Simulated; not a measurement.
# RbBr, pressure series

The parent structure is RbBr in the rock salt structure (space group Fm-3m, No. 225; a = 6.8433 Å).

Cell and atoms are relaxed at each pressure.

Computed with Kohn–Sham DFT with the PBEsol functional, run with PAW and 420 eV plane waves, spin-orbit coupling left out.

```json
[
 {"case": "base", "lattice parameter a": "6.843 Å", "electron mass": "0.36 mₑ (at Γ)"},
 {"case": "pressure −2 GPa", "lattice parameter a": "7.643 Å", "electron mass": "0.44 mₑ (at Γ)"},
 {"case": "pressure −1 GPa", "lattice parameter a": "7.052 Å", "electron mass": "0.38 mₑ (at Γ)"},
 {"case": "pressure 0.3 GPa", "lattice parameter a": "6.797 Å", "electron mass": "0.36 mₑ (at Γ)"},
 {"case": "pressure 0.7 GPa", "lattice parameter a": "6.741 Å", "electron mass": "0.35 mₑ (at Γ)"},
 {"case": "pressure 1.5 GPa", "lattice parameter a": "6.650 Å", "electron mass": "0.35 mₑ (at Γ)"},
 {"case": "pressure 3 GPa", "lattice parameter a": "6.516 Å", "electron mass": "0.34 mₑ (at Γ)"},
 {"case": "pressure 5 GPa", "lattice parameter a": "6.382 Å", "electron mass": "0.33 mₑ (at Γ)"},
 {"case": "pressure 7.5 GPa", "lattice parameter a": "6.257 Å", "electron mass": "0.32 mₑ (at Γ)"},
 {"case": "pressure 10 GPa", "lattice parameter a": "6.157 Å", "electron mass": "1.2 mₑ along k, 0.38 mₑ across (at X)"}
]
```

The levels and masses belong to the bands next to the band gap. Load acts through the strain it causes; cell and atoms are relaxed under it. Masses are band curvatures over ±0.01 Å⁻¹ around the edge. Along k means along the line from Γ to the band edge. Whether these cells are dynamically stable was not tested. No other phases were tried under pressure.
